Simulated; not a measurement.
The parent structure is KNbO3 (space group P4mm, No. 99; a = 3.969 Å, c = 4.067 Å). Axes: x, y, z lie along a, b, c of the conventional cell.

It is then changed as follows: compressive biaxial strain of 1.03 % in the plane normal to [001], as in epitaxy on a mismatched substrate; the out-of-plane cell vector and the atoms relax.

Levels (PAW): PBEsol (420 eV, no spin-orbit coupling); r2SCAN (500 eV, scalar-relativistic without spin-orbit coupling).

The geometry is relaxed with PBEsol.

| Quantity | Value |
|---|---|
| PBEsol band gap | 1.62 eV |
| PBEsol smallest direct gap | 2.52 eV |
| PBEsol width of the top valence band | 1.45 eV |

Problem. Predict the band gap, smallest direct gap and width of the top valence band from r2SCAN.

Solution. The band gap goes up by 0.456 eV (1.62 eV → 2.07 eV); the smallest direct gap increases by 0.48 eV to 3.00 eV; the width of the top valence band goes up by 0.025 eV (1.45 eV → 1.47 eV).

Single points use the geometry relaxed with PBEsol. No phonon test of stability was made. This is not the structure that KNbO3 has at room temperature and ambient pressure.
